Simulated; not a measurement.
KMgF3: response to strain

The reference is KMgF$_{3}$ in the cubic perovskite structure (space group Pm-3m, No. 221; a = 4.0541 Å). Axes: x, y, z lie along the cube axes.

Strains are applied to the cell and any free atomic positions relax.

The values are results of an electronic-structure code, PBE, PAW, cutoff 420 eV, without spin-orbit coupling, not measurements.

Notes on the quantities. pressure: mean of the normal stresses, compression positive; energy relative to the base: free energy F.

```json
[
 {"case": "base", "pressure": "0.01 GPa", "volume per atom": "13.33 Å³", "smallest direct gap": "7.28 eV", "band gap": "6.96 eV", "energy relative to the base": "0 meV/atom"},
 {"case": "uniaxial strain ε_zz = +0.60 %", "pressure": "-0.38 GPa", "volume per atom": "13.41 Å³", "smallest direct gap": "7.24 eV", "band gap": "6.92 eV", "energy relative to the base": "+0.2 meV/atom"},
 {"case": "uniaxial strain ε_zz = +1.20 %", "pressure": "-0.75 GPa", "volume per atom": "13.49 Å³", "smallest direct gap": "7.19 eV", "band gap": "6.87 eV", "energy relative to the base": "+0.7 meV/atom"},
 {"case": "uniaxial strain ε_zz = +1.80 %", "pressure": "-1.10 GPa", "volume per atom": "13.57 Å³", "smallest direct gap": "7.15 eV", "band gap": "6.83 eV", "energy relative to the base": "+1.5 meV/atom"},
 {"case": "uniaxial strain ε_zz = +2.40 %", "pressure": "-1.43 GPa", "volume per atom": "13.65 Å³", "smallest direct gap": "7.11 eV", "band gap": "6.78 eV", "energy relative to the base": "+2.7 meV/atom"},
 {"case": "uniaxial strain ε_zz = +3.00 %", "pressure": "-1.75 GPa", "volume per atom": "13.73 Å³", "smallest direct gap": "7.06 eV", "band gap": "6.74 eV", "energy relative to the base": "+4.1 meV/atom"}
]
```

Stability against distortions was not tested.
